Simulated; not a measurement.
Start from BeTe in the zinc blende structure (space group F-43m, No. 216; a = 5.6635 Å). Axes: x, y, z lie along the cube axes.

All numbers come from PBE (plane waves to 420 eV, PAW, without spin-orbit coupling).

Before the change:

The valence-band top at Γ is 0.00, 0.00, 0.00 eV and the shortest interatomic distance is 2.452 Å. The pressure comes out as 0.01 GPa.

One thing is altered: biaxial strain −0.50 %, plane normal [001], relaxed out of plane (Cartesian); in-plane vectors clamped, the third vector and the atoms free.

Predict the new valence-band top at Γ, out-of-plane strain, shortest interatomic distance and pressure.

The valence-band top at Γ (three highest levels, from the VBM) becomes 0.00, 0.00, -0.05 eV (base: 0.00, 0.00, 0.00 eV); the out-of-plane strain amounts to +0.38 %; the shortest interatomic distance drops by 0.005 Å to 2.447 Å; the pressure (mean of the normal stresses, compression positive) goes up by 0.35 GPa, from 0.01 GPa to 0.36 GPa.

Spin-orbit coupling, missing from the scalar runs, can matter with Te. The levels and masses belong to the bands next to the band gap. Stability against distortions was not tested.

The program is a code for electronic structure.
